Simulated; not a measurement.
A 84-atom cell of Ge on the Si site in beta Si3N4, charge 0, off equilibrium (a step of a relaxation). Method: PBE, PAW (plane waves to 420 eV). 2×2×2 shifted k-points, no spin polarisation. The relaxation began from host sites, with small random moves.

```
84
Lattice="7.664 0.000 0.000 0.000 13.274 0.000 0.000 0.000 8.780" Properties=species:S:1:pos:R:3 pbc="T T T"
Ge     0.227     2.714     0.787
Si     1.420     5.495     0.684
Si     1.613     8.169     2.190
Si     2.231    11.733     0.727
Si     2.389     1.171     2.169
Si     3.583     3.909     2.232
Si     4.046     9.332     0.741
Si     5.221    12.104     0.735
Si     5.485     1.540     2.160
Si     6.106     5.114     0.697
Si     6.279     7.798     2.188
Si     7.442    10.574     2.198
N     -0.009     4.428     0.791
N     -0.005     8.851     2.202
N      1.054     2.237     2.222
N      1.381    11.297     2.196
N      1.418     6.429     2.203
N      2.446     0.156     0.737
N      2.442     8.620     0.727
N      2.821     4.409     0.775
N      3.864     2.234     2.149
N      3.839    11.060     0.726
N      4.859     8.831     2.187
N      5.198     4.708     2.185
N      5.249    13.074     2.188
N      6.234     6.842     0.733
N      6.318     1.942     0.714
N      6.635    11.085     0.741
Si     0.240     2.746     3.678
Si     1.395     5.483     3.661
Si     1.599     8.175     5.127
Si     2.235    11.741     3.661
Si     2.450     1.160     5.120
Si     3.623     3.937     5.117
Si     4.052     9.327     3.653
Si     5.216    12.119     3.657
Si     5.430     1.531     5.117
Si     6.052     5.099     3.653
Si     6.269     7.803     5.115
Si     7.441    10.581     5.126
N      0.024     4.400     3.609
N     -0.005     8.856     5.119
N      1.031     2.198     5.124
N      1.379    11.280     5.119
N      1.419     6.438     5.128
N      2.405     0.211     3.657
N      2.442     8.623     3.653
N      2.812     4.449     3.655
N      3.830     2.218     5.128
N      3.833    11.064     3.650
N      4.860     8.836     5.120
N      5.215     4.654     5.113
N      5.259    13.071     5.128
N      6.242     6.839     3.650
N      6.231     1.963     3.682
N      6.638    11.077     3.654
Si     0.210     2.699     6.644
Si     1.387     5.469     6.580
Si     1.613     8.175     8.047
Si     2.228    11.740     6.576
Si     2.496     1.173     8.072
Si     3.660     3.910     8.076
Si     4.055     9.332     6.589
Si     5.222    12.107     6.577
Si     5.394     1.576     8.051
Si     6.054     5.096     6.589
Si     6.273     7.802     8.040
Si     7.447    10.587     8.052
N      0.042     4.415     6.543
N      0.003     8.841     8.051
N      1.079     2.182     8.080
N      1.378    11.294     8.053
N      1.415     6.439     8.046
N      2.407     0.212     6.584
N      2.442     8.627     6.582
N      2.801     4.448     6.576
N      3.858     2.216     7.994
N      3.831    11.055     6.579
N      4.869     8.826     8.045
N      5.211     4.664     7.990
N      5.254    13.061     8.048
N      6.240     6.833     6.583
N      6.325     1.949     6.569
N      6.633    11.076     6.589
```

Task: Which atoms (counted from 1) feel the largest forces, and how much energy is released by the end of this relaxation?

Result: 
| atom | Fx | Fy | Fz | size (eV/Å) |
|---|---|---|---|---|
| N13 | 0.77 | 3.44 | -0.86 | 3.63 |
| Si65 | 2.66 | -2.06 | -0.67 | 3.43 |
| N15 | 1.17 | -1.12 | 2.71 | 3.16 |
| N27 | -2.61 | -0.72 | -0.21 | 2.72 |
| N55 | 2.11 | 1.10 | -1.27 | 2.70 |
| Si29 | -0.91 | -2.13 | 0.79 | 2.45 |
Relaxation lowers the energy by 1.71 eV.
